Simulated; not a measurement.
Consider a (111) superlattice of 2 double layers of CdTe and 7 of HgTe (both in the zinc blende type), in-plane lattice that of CdTe; the cell holds Cd2Te9Hg7.

The numbers are results of PBE (plane waves to 420 eV, PAW), not measurements. Spin–orbit coupling is left out; with elements this heavy it can move edges by tenths of an eV. Its k-point mesh 9×9×1, Fermi–Dirac width 0.01 eV.

Problem. Predict its period and gap.

Solution. The period is 34.61 Å. The in-plane lattice vector comes out as 4.681 Å and the strain of bulk HgTe held on this lattice, in plane and along the normal is -0.46 %, then +0.35 %. The PBE gap of the superlattice over the mesh and listed points off it comes out as under 0.05 eV.
